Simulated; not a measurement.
Here is the system:

```
CELL_PARAMETERS angstrom
      3.50661     0.00000     0.00000
      0.00000     3.62104     0.00000
      0.00000     0.00000     5.28293
ATOMIC_POSITIONS crystal
  Zr 0.00000 0.00000 0.00249
  Zr 0.50000 0.50000 0.49751
  O  0.00000 0.50000 0.19571
  O  0.00000 0.50000 0.69855
  O  0.50000 0.00000 0.30429
  O  0.50000 0.00000 0.80145
```

No spin polarisation.

Level of theory: PBE, without spin-orbit coupling. Settings: 9×9×6 k-points, 0.05 eV Fermi–Dirac smearing.

Question: Predict the electron mass and pressure.

Answer: 
- Electron mass = 2.3 mₑ along z, 0.63 mₑ across (at Γ)
- Pressure (mean of the normal stresses, compression positive) = 69.8 kbar

The levels and masses belong to the bands next to the band gap. The cells carry an imposed strain or load. Masses are band curvatures over ±0.01 Å⁻¹ around the edge. No phonon test of stability was made. The cell was made from ZrO2 (space group P4_2/nmc, No. 137) by this change: uniaxial strain ε_xx = −3.16 %. This is not the structure that ZrO2 has at room temperature and ambient pressure.
